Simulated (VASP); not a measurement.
## PbTe: energy against strain

PbTe (rock salt, Fm-3m, 34.891 Å³/atom and stress up to 0.01 GPa in the relaxed cell, cube axes along x, y and z) under a strain ε along a cube axis (axis z), the other axes held. r2SCAN in VASP (plane waves, PAW), 480 eV, 8×8×8 Γ-centred mesh, Gaussian smearing 0.05 eV; ions are relaxed, or left where forces stay under 0.02 eV/Å, within the symmetry of each cell.

Here s stands for strain and y for E less E0.

```
strain (%)  E less E0 (meV/atom)
----------  --------------------
-1.00                       1.35
-0.50                       0.34
0.00                        0.00
0.50                        0.28
1.00                        1.14
2.00                           ?
```

**Question.** Using a parabola, estimate the missing y at s = 2.00 from the other rows, showing the fit.

**Answer.** Least squares gives y = -0.001 - 0.0960·s + 1.2457·s². Residuals (row less fit): 0.009, -0.018, 0.001, 0.018, -0.009; standard error 0.020 (degrees of freedom: 2). Twice the quadratic coefficient over the volume, 2 × 1.2457 meV × 10⁴ × 0.1602 / 34.891 Å³, is the elastic constant C11 = 114 ± 2 GPa (± standard error of the fit, which holds the terms cut off). At the withheld row, y = -0.001 - 0.0960 × 2.0 + 1.2457 × 2.0² = 4.790 meV/atom. The calculation gives 4.46 meV/atom, 0.330 meV/atom below the prediction (7.4 % of the range of y in the table). The row lies outside the fitted rows, so this is an extrapolation. From the scatter of the fitted rows alone, a prediction at this place has a standard error of 0.083 meV/atom, so the miss is 4.0 times that.

A polynomial of degree 3 through the 6 other runs of the series gives 4.45 there, so most of the miss is curvature that the fit leaves out. Spin-orbit coupling is left out, which can shift these values for the heavy elements here. Rows are the converged runs of the series near zero and its far end, less any whose ions stayed unrelaxed beside relaxed ones; series whose fitted rows scatter by over a few per cent of the range, as at a crossing or softening among them, aren't shown in this form. Most that stay on the fit to the last digits aren't either.
